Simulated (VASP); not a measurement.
## SiC: energy against strain

SiC (wurtzite, P6_3mc, 10.356 Å³/atom and stress up to 0.26 GPa in the relaxed cell, c along z) under a strain ε along a direction in the basal plane (axis x), the other axes held. PBEsol in VASP (plane waves, PAW), 600 eV, 12×12×6 Γ-centred mesh, Gaussian smearing 0.05 eV; ions are relaxed, or left where forces stay under 0.02 eV/Å, within the symmetry of each cell.

Here s stands for strain and y for E less E0.

```csv
strain (%),E less E0 (meV/atom)
-3.00,?
-1.50,3.85
-1.00,1.72
-0.50,0.44
0.00,0.00
0.50,0.37
1.00,1.53
1.50,3.47
```

Q: Using a parabola, estimate the missing y at s = -3.00 from the other rows, showing the fit.

A: Least squares gives y = -0.001 - 0.1136·s + 1.6271·s². Residuals (row less fit): 0.020, -0.020, -0.023, 0.001, 0.021, 0.017, -0.020; standard error 0.025 (degrees of freedom: 4). Twice the quadratic coefficient over the volume, 2 × 1.6271 meV × 10⁴ × 0.1602 / 10.356 Å³, is the elastic constant C11 = 503 ± 3 GPa (± standard error of the fit, which holds the terms cut off). At the withheld row, y = -0.001 - 0.1136 × (-3.0) + 1.6271 × (-3.0)² = 14.984 meV/atom. The calculation gives 15.63 meV/atom, 0.646 meV/atom above the prediction (4.1 % of the range of y in the table). The row lies outside the fitted rows, so this is an extrapolation. From the scatter of the fitted rows alone, a prediction at this place has a standard error of 0.094 meV/atom, so the miss is 6.9 times that.

A polynomial of degree 3 through the 12 other runs of the series gives 15.62 there, so most of the miss is curvature that the fit leaves out. SiC is here the rare 2H polytype. Rows are the converged runs of the series near zero and its far end; series whose fitted rows scatter by over a few per cent of the range, as at a crossing or softening among them, aren't shown in this form, nor equations of state whose B0' disagrees with the runs' pressures. Most that stay on the fit to the last digits aren't either.
